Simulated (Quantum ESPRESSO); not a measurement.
# σxx against uniaxial strain in rock-salt MgSe (space group 225): C11 (Quantum ESPRESSO, LDA)

```yaml
crystal:
  lattice:
    - [0.00000, 2.69694, 2.69694]
    - [2.65648, 0.00000, 2.69694]
    - [2.65648, 2.69694, 0.00000]
  atoms:
    - { symbol: Mg, position: [0.00000, 0.00000, 0.00000] }
    - { symbol: Se, position: [0.50000, 0.50000, 0.50000] }
```

Level of theory: LDA (PZ), GBRV 1.5 ultrasoft (LDA) pseudopotentials (plane waves; Quantum ESPRESSO). Settings: ecutwfc = 52 Ry; ecutrho = 260 Ry; occupations = smearing; smearing = fd; degauss = 0.000734986 Ry; potentials = {Mg: mg_lda_v1.4.uspp.F.UPF, Se: se_lda_v1.uspp.F.UPF}; K_POINTS = automatic 12 12 12 0 0 0; conv_thr = 1e-10 Ry. The cell above is the first row's. The rows stretch one cube axis (x) by the strain ε and hold the other two. Stress is positive in tension. In all rows fractional positions and the k mesh are held.

| ε (%) | σxx (GPa) |
|---|---|
| -1.5 | -2.18 |
| -1.0 | -1.40 |
| -0.5 | -0.66 |
| 0.0 | 0.04 |
| 0.5 | 0.70 |
| 1.0 | 1.33 |
| 1.5 | 1.91 |
| 2.0 | ? |

The 7 complete rows are fitted with a parabola, σxx against ε. Least squares gives σxx = 0.040 + 1.3636·ε - 0.0776·ε². Residuals (row less fit): 0.000, 0.001, 0.001, 0.000, -0.002, 0.004, -0.001; standard error 0.003 (degrees of freedom: 4). The slope at ε = 0, 1.3636 GPa per cent, gives C11 ≈ 100 × 1.3636 = 136 GPa, for the static lattice.

Predict the withheld σxx at ε = 2.0 from the fit, and compare with the calculation.

σxx = 0.040 + 1.3636 × 2.0 - 0.0776 × 2.0² = 2.457 GPa. The calculation gives 2.46 GPa, which the fit meets to the printed digits. The row lies outside the fitted rows, so this is an extrapolation.

Carrying the step between the two nearest rows on in a straight line would have given 2.49, off by 0.03; series whose last step already gives the withheld value aren't shown. The reference cell has the volume at which an earlier scan in this program and functional put its minimum by a fit. This is one of several polymorphs. The runs keep the symmetry of the cell, so they don't test it for distortions. The unstrained cell stands at a pressure of -0.04 GPa, and the constants belong to that pressure. By symmetry this strain leaves no force on the atoms; the largest in the rows is 0.000 eV/Å. Cutoffs and mesh are single choices, not tested for convergence of this quantity. Series with a scatter that would blur these digits, or in which a gap closes, are not shown. Strain series were run only where this level's volume lies within 10 % of a first guess from the measured size.
